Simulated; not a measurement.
## A computed series for CdSe: response to strain

The parent structure is CdSe in the wurtzite structure (space group P6_3mc, No. 186).

```
CELL_PARAMETERS angstrom
      4.30194     0.00000     0.00000
     -2.15097     3.72559     0.00000
      0.00000     0.00000     7.02103
ATOMIC_POSITIONS crystal
  Cd 0.33333 0.66667 0.00013
  Cd 0.66667 0.33333 0.50013
  Se 0.33333 0.66667 0.37587
  Se 0.66667 0.33333 0.87587
```

Cartesian axes are those of the cell as printed.

Strains are applied to the cell and any free atomic positions relax.

Calculations: PBEsol, PAW, 420 eV (scalar-relativistic without spin-orbit coupling).

Candidates:
(a) uniaxial strain ε_zz = −1.20 %
(b) uniaxial strain ε_zz = −2.40 %
(c) uniaxial strain ε_zz = −3.00 %
(d) uniaxial strain ε_zz = −0.60 %

Notes on the quantities. energy relative to the base: free energy F.

### Question
Order them by energy relative to the base, highest first.

### Answer
(c) uniaxial strain ε_zz = −3.00 % (+6.6 meV/atom), (b) uniaxial strain ε_zz = −2.40 % (+4.2 meV/atom), (a) uniaxial strain ε_zz = −1.20 % (+1.1 meV/atom), (d) uniaxial strain ε_zz = −0.60 % (+0.3 meV/atom)

Whether these cells are dynamically stable was not tested.
